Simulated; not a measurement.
System: Li vacancy in Li2Se (Fm-3m) (charge state -1). The step: one Li atom jumps into the vacancy from a nearby Li site; the atom moves 2.64 Å along (0.00, 0.00, -0.44) of the unit cell; the moving atom starts with neighbours 4 Li at 3.01, Li at 3.18; 2 Se at 2.55, 2 Se at 2.70 Å and ends with 3 Li at 3.01, Li at 3.01, Li at 3.18; 2 Se at 2.55, 2 Se at 2.70 Å. A PBE band (plane-wave PAW, the Γ point alone, 96 host sites, 39 SCF runs with any check of the saddle's order, static, no finite-size correction) gives a forward barrier of 0.30 eV. The program found a first-order saddle point. The charge state is imposed; whether it is stable for some Fermi level was not computed. Forms of the defect that were not tried may lie lower.

Single points at the band's start and saddle point can refine it. Rough cost of one point, in units of the band's mean SCF on the same machine:

```
Level                                             Cost of one point
------------------------------------------------  -----------------
PBE, a 2×2×2 k-point mesh shifted by half a step            about 9
r2SCAN at 500 eV, the Γ point alone                         about 3
```

Task: Which of these move the barrier by more than 0.1 eV, and how far does each move it?

Result: Not one does. PBE, a 2×2×2 k-point mesh shifted by half a step: 0.00 eV; r2SCAN at 500 eV, the Γ point alone: +0.02 eV. Each functional is compared with PBE at the same k-points.

The program is a first-principles code.
